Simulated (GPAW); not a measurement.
A short convergence ladder for MnO (R3m, 4 atoms in the cell)

```yaml
crystal:
  lattice:
    - [4.41780, 2.20890, 2.20890]
    - [2.20890, 4.41780, 2.20890]
    - [2.20890, 2.20890, 4.41780]
  atoms:
    - { symbol: Mn, position: [0.00327, 0.00327, 0.00327], spin: 5.0 }
    - { symbol: Mn, position: [0.50000, 0.50000, 0.50000], spin: -5.0 }
    - { symbol: O, position: [0.25000, 0.25000, 0.25000] }
    - { symbol: O, position: [0.75000, 0.75000, 0.75000] }
```
(The spins are starting values, not results.)

Base method: PBE+U, GPAW PAW datasets PBE (gpaw-data 1.0.1) (plane waves; GPAW 25.7.0).

Base settings: spinpol = true; mode = pw; ecut = 950 eV; xc = PBE; setups = {Mn: :d,3.9}; kpts = 4 4 4; mesh shift (steps) = 0 0 0; occupations.name = fermi-dirac; occupations.width = 0.01 eV; nbands = -4.

The count of work is k-points × plane waves × bands × iterations; it is no time. Core times come from one kind of shared machine, to one figure; runs under 30 s give none.

**The k-point mesh**

Only quantities that move along the ladder and can be compared are tabulated.

```csv
kpts,free energy less the last step's (meV/atom),largest difference of a force vector from the last step's (eV/Å),gap on the mesh (eV),count of work / last,core time / last (rough)
2 2 2,163.66,0.080,1.833,0.077,0.09
3 3 3,16.36,0.001,2.003,0.082,0.1
4 4 4,3.44,0.000,1.887,0.20,0.2
6 6 6,0.20,0.000,1.888,0.52,0.5
8 8 8,0.00,0.000,1.888,1.0,1
```

Coarsest kpts that holds the forces within 0.005 eV/Å of the last step, with all finer ones: 3 3 3, at 0.082 of the last step's count of work and about 0.1 of the last step's time; the step before is off by 0.080 eV/Å.

Coarsest kpts that holds the free energy within 0.5 meV/atom of the last step, with all finer ones: 6 6 6; the step before is off by 3.4 meV/atom.

On the base run: the starting cell has typed, rounded lattice constants, without a prior relaxation at this level. Its lattice was rescaled by up to half a per cent. One atom was moved a little off its site on purpose. The magnetic order is the one reached from the typed start; others were not searched systematically. With U or open f shells several self-consistent states can exist.
